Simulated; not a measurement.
## Response to strain and stress in TaN

The parent structure is TaN in the rock salt structure (space group Fm-3m, No. 225; a = 4.417 Å). Axes: x, y, z lie along the cube axes.

Strains are applied to the cell and any free atomic positions relax; under biaxial strain the out-of-plane vector relaxes too; under stress the whole cell relaxes.

All numbers come from plane-wave PAW DFT at the PBE level (unnamed code 420 eV), scalar-relativistic without spin-orbit coupling.

Candidates:
(a) uniaxial stress, 8 GPa tension along x
(b) strain tensor (xx, yy, zz, yz, xz, xy) = (+0.18, +2.80, −1.19, +0.09, +0.03, −0.38) %
(c) biaxial strain +0.89 %, plane normal [110], relaxed out of plane
(d) isotropic strain +3.78 %

Notes on the quantities. energy relative to the base: free energy F.

Task: Order them by energy relative to the base, lowest first.

Result: (c) biaxial strain +0.89 %, plane normal [110], relaxed out of plane (+2.5 meV/atom), (a) uniaxial stress, 8 GPa tension along x (+3.6 meV/atom), (b) strain tensor (xx, yy, zz, yz, xz, xy) = (+0.18, +2.80, −1.19, +0.09, +0.03, −0.38) % (+17 meV/atom), (d) isotropic strain +3.78 % (+125 meV/atom)

A biaxial case was relaxed in a doubled cell and then solved in the primitive one. Without a gap, meshes like the base's 18×18×18 leave anisotropic stresses uncertain by several tenths of a GPa, and small strain energies with them. Beyond what the load breaks, stability against distortions was not tested. The final runs are not spin-polarised. This is not the structure that TaN has at room temperature and ambient pressure.
